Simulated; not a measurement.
Start of a relaxation of Zr-slab on WS2 (a run towards one local minimum of the spacing) (WS2 trigonal-prismatic (1H); facing Zr atop S, held by symmetry; layers strained to one cell):

```yaml
crystal:
  lattice:
    - [3.15936, 0.00000, 0.00000]
    - [-1.57968, 2.73608, 0.00000]
    - [0.00000, 0.00000, 31.72000]
  atoms:
    - { symbol: S, position: [0.66667, 0.33333, 0.28373] }
    - { symbol: W, position: [0.33333, 0.66667, 0.33323] }
    - { symbol: S, position: [0.66667, 0.33333, 0.38272] }
    - { symbol: Zr, position: [0.66667, 0.33333, 0.47415] }
    - { symbol: Zr, position: [0.00000, 0.00000, 0.55485] }
    - { symbol: Zr, position: [0.66667, 0.33333, 0.63556] }
    - { symbol: Zr, position: [0.00000, 0.00000, 0.71627] }
```

All values below come from PBE (plane waves to 420 eV, PAW). No spin–orbit coupling. Its k-point mesh 15×15×1, Fermi–Dirac width 0.05 eV. A dipole correction is on.

Without a dispersion term the force test is met over a range of spacings. Held fixed: the whole cell; x and y of atoms 6, 7 are held; free forces relaxed under 0.012 eV/Å.

Question: What does it relax into, and how much energy is released?

Answer: The energy falls by 0.094 eV, and the end has space group P3m1, which the start had and the run cannot lower; the largest move of an atom within the cell is 0.131 Å (Zr4).

```yaml
crystal:
  lattice:
    - [3.15936, 0.00000, 0.00000]
    - [-1.57968, 2.73608, 0.00000]
    - [0.00000, 0.00000, 31.72000]
  atoms:
    - { symbol: S, position: [0.66667, 0.33333, 0.28432] }
    - { symbol: W, position: [0.33333, 0.66667, 0.33404] }
    - { symbol: S, position: [0.66667, 0.33333, 0.38509] }
    - { symbol: Zr, position: [0.66667, 0.33333, 0.47002] }
    - { symbol: Zr, position: [0.00000, 0.00000, 0.55276] }
    - { symbol: Zr, position: [0.66667, 0.33333, 0.63782] }
    - { symbol: Zr, position: [0.00000, 0.00000, 0.71647] }
```
